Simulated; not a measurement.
For GeS₂ (I-42d, No. 122, 6 atoms in the cell; start mp-7582), PBEsol (plane waves, PAW) gives:

| Item | Value |
|---|---|
| lattice constant a | 5.596 Å |
| c axis length | 8.996 Å |

Question: What does r²SCAN+rVV10 (PAW) give for the same quantities?

Answer: 
- lattice constant a: 5.548 Å (shrinks by 0.9 %)
- lattice parameter c: 9.088 Å (increases by 1.0 %)

Changes are worked out from the printed values.

Unless a cell is named, each level is at its own relaxed cell (PBEsol 23.48, r²SCAN+rVV10 23.31 Å³/atom).

Caveats: the relaxation could not lower the start's symmetry, so the cell can be a saddle point above a distorted one (PBEsol, r²SCAN+rVV10). The program's density-functional and Hartree–Fock values are scalar-relativistic unless marked +SOC, with PAW data made under PBE.

A start named mp-… is a Materials Project structure, which need not be a measured phase.
